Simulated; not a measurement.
## Li2Se: response to strain

Start from Li2Se in the anti-fluorite structure (space group Fm-3m, No. 225).

```xyz
3
Lattice="0.0000 2.9724 2.9724 2.9724 0.0000 2.9724 2.9724 2.9724 0.0000" Properties=species:S:1:pos:R:3 pbc="T T T"
Li     1.4862     1.4862     1.4862
Li     4.4586     4.4586     4.4586
Se     0.0000     0.0000     0.0000
```

Cartesian axes are those of the cell as printed.

Strains are applied to the cell and any free atomic positions relax; under biaxial strain the out-of-plane vector relaxes too.

Calculations: Kohn–Sham DFT with the PBEsol functional, run with PAW and 420 eV plane waves, no spin-orbit coupling.

```tsv
biaxial strain, plane normal [111], relaxed out of plane (%)	out-of-plane strain (%)
-2.5	1.14
-2.08	?
-1.67	0.76
-1.25	0.57
-0.83	0.38
-0.42	0.21
0	0.00
```

Fit ε⊥ = −νε + γε² (strains in %) to the rows shown and predict the withheld row.

Least squares on the printed values gives ν = 0.46 (the biaxial Poisson response) and γ = -0.003 (largest residual 0.02 %); this predicts 0.95 %, and the run gives 0.95 %, in agreement.

Whether these cells are dynamically stable was not tested.
